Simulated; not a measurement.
Start from Sr in the fcc (Cu type) structure (space group Fm-3m, No. 225; a = 5.9225 Å). Axes: x, y, z lie along the cube axes.

Method: PBEsol, PAW, cutoff 420 eV, spin-orbit coupling left out.

Strains are applied to the cell and any free atomic positions relax.

One change was made to it. Results:

The energy grows by 1.0 meV/atom; the shortest interatomic distance falls by 0.048 Å to 4.140 Å; the pressure (mean of the normal stresses, compression positive) stays 0.0 GPa.

Question: Name the change that was made.
A) tensor shear ε_xy = +1.14 %
B) tensor shear ε_xy = +0.57 %
C) tensor shear ε_xy = +0.86 %

Answer: A, tensor shear ε_xy = +1.14 %. For comparison, the shortest interatomic distance in the other runs: tensor shear ε_xy = +0.86 % gives 4.152 Å; tensor shear ε_xy = +0.57 % gives 4.164 Å.

Stability against distortions was not tested.
